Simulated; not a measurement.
Consider MgB2 (space group P6/mmm, No. 191; relaxed with 0.1 eV smearing).

```yaml
crystal:
  lattice:
    - [3.06402, 0.00000, 0.00000]
    - [-1.53201, 2.65352, 0.00000]
    - [0.00000, 0.00000, 3.49767]
  atoms:
    - { symbol: Mg, position: [0.00000, 0.00000, 0.00000] }
    - { symbol: B, position: [0.66667, 0.33333, 0.50000] }
    - { symbol: B, position: [0.33333, 0.66667, 0.50000] }
```

Cartesian axes are those of the cell as printed.

Method: PBEsol, PAW, 420 eV (no spin-orbit coupling).

Perturbation: the cell is scaled by 1.0250 in all directions; the atoms relax in the strained cell.

Task: Predict the stress tensor and what it implies for the stiffness.

Result: Stress of the strained cell less that of the base (GPa, compression positive):
```
  -11.5     0.0     0.0
    0.0   -11.5     0.0
    0.0     0.0    -7.3
```

Then B = −ΔP/(ΔV/V₀) with ΔV/V₀ = 0.0769 gives secant stiffness values (nonlinear terms included at this strain): B (at held cell shape, above the free-shape value) ≈ 131 GPa.

As a check, the harmonic strain energy −½ V₀ Δσ:ε is 22 meV/atom; the computed energy rise is 24 meV/atom.

Whether these cells are dynamically stable was not tested. All final runs are without spin polarisation.
